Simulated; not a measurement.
A periodic model of amorphous Si24O49Li2:

```
CELL_PARAMETERS angstrom
     10.35669     0.00000     0.00000
      0.00000    10.35669     0.00000
      0.00000     0.00000    10.35669
ATOMIC_POSITIONS crystal
  Si 0.87535 0.26198 0.69946
  Si 0.82799 0.11291 0.18252
  Si 0.31836 0.36638 0.27200
  Si 0.24023 0.12875 0.94031
  Si 0.09781 0.82586 0.68742
  Si 0.65088 0.70888 0.17371
  Si 0.11537 0.13165 0.20416
  Si 0.22205 0.57940 0.70221
  Si 0.44849 0.62157 0.87886
  Si 0.26937 0.84960 0.94657
  Si 0.44191 0.34693 0.01276
  Si 0.97149 0.51282 0.77780
  Si 0.21481 0.33572 0.51950
  Si 0.73428 0.65814 0.91347
  Si 0.66752 0.02839 0.43644
  Si 0.69654 0.19504 0.93907
  Si 0.91114 0.69064 0.33589
  Si 0.39281 0.65701 0.32186
  Si 0.11699 0.10318 0.66010
  Si 0.83093 0.83453 0.57393
  Si 0.16309 0.83223 0.22898
  Si 0.94213 0.44783 0.50046
  Si 0.72273 0.92138 0.01294
  Si 0.54907 0.79438 0.53050
  O  0.11643 0.55829 0.82092
  O  0.16798 0.70147 0.61716
  O  0.72595 0.09359 0.30066
  O  0.90517 0.53506 0.37513
  O  0.36805 0.60199 0.74775
  O  0.32509 0.25944 0.95484
  O  0.12677 0.12313 0.04807
  O  0.58728 0.89295 0.40553
  O  0.70743 0.61171 0.06164
  O  0.77121 0.81206 0.91081
  O  0.83904 0.33904 0.56158
  O  0.57465 0.29195 0.95258
  O  0.65406 0.04266 0.93894
  O  0.07556 0.37301 0.45625
  O  0.84347 0.97719 0.10019
  O  0.23924 0.44136 0.62924
  O  0.96561 0.16103 0.24213
  O  0.43683 0.33491 0.17252
  O  0.15195 0.98894 0.26633
  O  0.57604 0.13106 0.50791
  O  0.28938 0.77509 0.30524
  O  0.78364 0.21861 0.07022
  O  0.46652 0.66967 0.46188
  O  0.32762 0.99756 0.94818
  O  0.13842 0.95703 0.61028
  O  0.16970 0.13219 0.80280
  O  0.69841 0.74711 0.58397
  O  0.85498 0.57706 0.85737
  O  0.21137 0.18742 0.56633
  O  0.46971 0.86641 0.63808
  O  0.59966 0.63032 0.83688
  O  0.39202 0.75137 0.94661
  O  0.75620 0.22239 0.79413
  O  0.95972 0.54570 0.62303
  O  0.78854 0.98168 0.53233
  O  0.93774 0.82674 0.69533
  O  0.76992 0.71819 0.27453
  O  0.51336 0.65137 0.21984
  O  0.20156 0.26193 0.24287
  O  0.96479 0.35640 0.78979
  O  0.03593 0.73794 0.25042
  O  0.34766 0.33222 0.42650
  O  0.16375 0.83357 0.83081
  O  0.92625 0.77978 0.46150
  O  0.96519 0.14100 0.65661
  O  0.30523 0.52442 0.28599
  O  0.42402 0.49701 0.97373
  O  0.62120 0.85094 0.11061
  O  0.18641 0.82237 0.07544
  Li 0.52579 0.28774 0.47042
  Li 0.46125 0.03499 0.61169
```

Methods: PBE, scalar-relativistic without spin-orbit coupling; r2SCAN, scalar-relativistic without spin-orbit coupling; HSE06, scalar-relativistic without spin-orbit coupling. Neutral PBE cell, which sets geometry, pressure and energy: sampling: a 2×2×2 Γ-centred mesh; Fermi-Dirac width 0.02 eV; no spin polarisation. Exact exchange is cut at the faces of this 10 Å cell, which leaves hybrid gaps a finite-size error.

The cell was made by melting and quenching with the CHGNet potential and then relaxed with DFT. O atoms were pushed apart during the dynamics, to hinder bonds among them. The hot cell started wider than the set density and was brought back towards it in steps. It is the lowest in DFT energy of 2 quenches. It is a model cell: composition and starting density were chosen by hand, and all elements were melted together. No dispersion term was used. The simulated quench is rapid and tends to freeze in more defects than a deposited or slowly cooled glass has. One small periodic cell is one sample of the glass; other quenches scatter about these values. The volume was free in the relaxation, at fixed shape.

**Question.** Give the pressure, the energy against reference phases and the spacing of the highest filled and lowest empty levels.

**Answer.** 
```json
{
 "Pressure on a 2×2×2 Γ-centred mesh": "-0.01 GPa",
 "Largest force and stress component on that mesh (the relaxation ran on the zone centre alone)": "0.03 eV/Å and 1.9 GPa",
 "Energy relative to alpha cristobalite + Li2O (Fm-3m) (lowest mix at this level among the phases computed, not always the ambient ones)": "0.095 eV/atom",
 "Level gap on a 2×2×2 Γ-centred mesh (PBE)": "3.50 eV",
 "Level gap at the zone centre (PBE)": "3.49 eV",
 "Level gap at the zone centre (r2SCAN)": "4.12 eV",
 "Level gap at the zone centre (HSE06)": "5.16 eV",
 "Distance between the nearest levels spread over more than a fifth of the atoms or a third of the atoms of their main element (six at least) (PBE, zone centre)": "5.06 eV"
}
```

**Question.** At PBE and the zone centre, how localised are the states just below and above the Fermi level (participation number: the atoms over which a state spreads)?

**Answer.** The highest filled state is spread over 1.7 atoms' worth, largest on O54, with weights by element (charge in smoothed Voronoi cells) O 0.93, Si 0.05, Li 0.02. The lowest empty state is spread over 50.4 atoms' worth, largest on Li74, with weights by element (charge in smoothed Voronoi cells) O 0.66, Si 0.27, Li 0.07.

At PBE the levels at the filled edge of the gap are localised (band-tail or defect states), and the nearest spread-out levels lie 5.1 eV apart at the zone centre.

Neighbours within Si-Si 2.60 Å, Si-O 1.90 Å, Si-Li 2.65 Å, O-O 1.58 Å, O-Li 2.33 Å, Li-Li 2.86 Å count as bonded. Two cations that share two anions don't count as bonded, nor two that share one unless they lie closer than Si-Si 2.38 Å, Si-Li 2.58 Å, Li-Li 2.78 Å.

Added carriers, by PBE, scalar-relativistic without spin-orbit coupling run with an electronic-structure code on the zone centre alone. Charged cells keep the cell fixed and stand in a uniform background, with no image correction, at a width of 0.01 eV; where the count is odd the moment is locked at 1 μB, unless the neutral cell bore moments. Each starts from the undistorted neutral geometry alone. PBE's self-interaction favours spread-out carriers, so it can miss traps that a hybrid finds.

**Question.** What happens at PBE when the cell takes an extra electron and the atoms relax?

**Answer.** Relaxation lowers the charged cell by 0.50 eV. The largest moves are Li74 1.01 Å, O63 0.49 Å, Si3 0.30 Å, Li75 0.29 Å. The level that holds the added charge spreads over 3.4 atoms' worth, most on Si3 (weight 0.51): a localised (trapped) carrier, which neighbours of that atom can share. Bonds formed: O42-Li74. Made neutral again at that geometry, the cell lies +2.03 eV from the neutral start (a closed shell was imposed there, with levels 0.23 eV apart, so this is an upper bound).

**Question.** What happens at PBE when the cell takes a hole and the atoms relax?

**Answer.** Relaxation lowers the charged cell by 0.43 eV. The largest moves are Li75 0.89 Å, O54 0.29 Å, O51 0.20 Å, O44 0.20 Å. The level that was emptied spreads over 2.5 atoms' worth, most on O54 (weight 0.61): a localised (trapped) carrier, which neighbours of that atom can share. No bond crosses its cut-off with a change of over 0.15 Å (metal-metal contacts aside). Made neutral again at that geometry, the cell lies +0.68 eV from the neutral start.
